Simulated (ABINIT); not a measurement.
Short convergence ladders for AlB2 (P6/mmm, 3 atoms in the cell)

```xyz
3
Lattice="1.5005 -2.5989 0.0000 1.5005 2.5989 0.0000 0.0000 0.0000 3.2502" Properties=species:S:1:pos:R:3 pbc="T T T"
Al     0.0000     0.0000     0.0000
B      1.5005     0.8663     1.6251
B      1.5005    -0.8663     1.6251
```

Base method: PBEsol, norm-conserving pseudopotentials (PseudoDojo nc-sr-04 PBEsol standard) (plane waves; ABINIT).

Base settings: pseudos = [Al.upf, B.upf]; ecut = 38 Ha; ixc = -116133; occopt = 7; tsmear = 0.00367493 Ha; ngkpt = 8 8 6; nshiftk = 1; shiftk = 0 0 0; potentials = PseudoDojo nc-sr-04 PBEsol standard; nband = 10.

**Zone-centre phonons against the cutoff**

In this ladder: tolvrs = default; prtwf = default; prtden = default; istwfk = *1; tolvrs1 = 1e-16; ndtset = 2; prtwf1 = 1; getwfk2 = 1; kptopt2 = 2.

The mesh stays at the base's, so the ladder's end is converged at best in this setting alone.

Frequencies are those of the unrelaxed cell, without the LO-TO term of polar crystals.

Only quantities that move along the ladder and can be compared are tabulated.

```csv
ecut,highest zone-centre frequency (cm⁻¹),lowest optical frequency (cm⁻¹)
19 Ha,1017.2,308.7
23 Ha,993.3,305.6
27 Ha,1006.1,305.7
32 Ha,1006.1,305.7
38 Ha,1004.5,305.9
57 Ha,1004.5,305.3
```

Coarsest ecut that holds the highest zone-centre frequency within 1 cm⁻¹ of the last step, with all finer ones: 38 Ha; the step before is off by 1.6 cm⁻¹.

Coarsest ecut that holds the lowest optical frequency within 2 cm⁻¹ of the last step, with all finer ones: 23 Ha; the step before is off by 3.4 cm⁻¹.

**The force threshold of a relaxation**

On AlB2 (P6mm, 3 atoms in the cell): one atom moved by 0.15 angstrom.

In this ladder: ionmov = 3; ntime = 40.

The mesh stays at the base's, so the ladder's end is converged at best in this setting alone.

Only quantities that move along the ladder and can be compared are tabulated.

| tolmxf | largest force left (eV/Å) | relaxation steps |
|---|---|---|
| 0.00389 Ha/bohr | 0.0237 | 3 |
| 0.000972 Ha/bohr | 0.0237 | 3 |
| 0.000389 Ha/bohr | 0.0002 | 4 |
| 9.72e-05 Ha/bohr | 0.0002 | 4 |
| 1.94e-05 Ha/bohr | 0.0002 | 4 |

Coarsest tolmxf that holds the largest force left within 0.005 eV/Å of the last step, with all finer ones: 0.000389 Ha/bohr; the step before is off by 0.024 eV/Å.

On the base run: the starting cell has typed, rounded lattice constants, without a prior relaxation at this level. Its lattice was rescaled by up to half a per cent.
